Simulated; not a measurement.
An input (PBE, no spin-orbit coupling):

Input:
```yaml
crystal:
  lattice:
    - [2.903977527, 0, 0]
    - [0, 2.903977527, 0]
    - [1.4519887635, -1.4519887635, 2.0845346593]
  atoms:
    - { symbol: Ag, position: [0, 0, 0] }
basis: { ecutwfc: 420, ecutrho_ratio: 4, xc_grid: 2, fft_grid_basis: typed }
kpoints: { mp_grid: { grid: [27, 27, 27] } }
hamiltonian:
  xc: pbe
  dispersion: none
  pseudopotentials: { kind: paw }
scf: { occupations: { method: fermi_dirac, width: 0.1 } }
relax: { f_tol: 0.005, max_steps: 50, cell: { stress_tol: 0.01, fix: [a, b, gamma] } }
output: { forces: true, stress: true }
checkpoint: { write: state.ck, write_every: 1000 }
```

Problem. Which symmetry and how many k-points will the program report, and about how many plane waves at Γ?

Solution. Space group I4/mmm (ITA 139) with 16 operations, k-points 1470 of 19683, and 331 plane waves at Γ.

Problem. And the final pressure?

Solution. 0.51 GPa (compression positive).

The cells carry an imposed strain or load. No phonon test of stability was made. The cell was made from Ag in the fcc (Cu type) structure (space group Fm-3m, No. 225) by this change: biaxial strain −1.00 %, plane normal [001], relaxed out of plane.
